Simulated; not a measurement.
**K: response to strain**

Take K in the bcc (W type) structure (space group Im-3m, No. 229; a = 5.2146 Å; relaxed with 0.1 eV smearing) as the base.

Strains are applied to the cell and any free atomic positions relax.

All numbers come from plane-wave PAW DFT at the PBEsol level (unnamed code 420 eV), without spin-orbit coupling.

Notes on the quantities. energy relative to the base: free energy F.

```tsv
isotropic strain (%)	energy relative to the base (meV/atom)
-2.5	5.3
-2	3.4
-1.5	?
-1	0.9
-0.5	0.3
0	0.0
1.5	1.4
2.5	4.0
3	5.7
```

**Question.** Fit ΔE = Aε² + Bε³ (ε in %) to the rows shown and predict the withheld row.

**Answer.** Least squares on the printed values gives A = 0.751 and B = -0.041 meV/atom (largest residual 0.2 meV/atom); this predicts 1.8 meV/atom, and the run gives 1.9 meV/atom, in agreement.

No phonon test of stability was made.
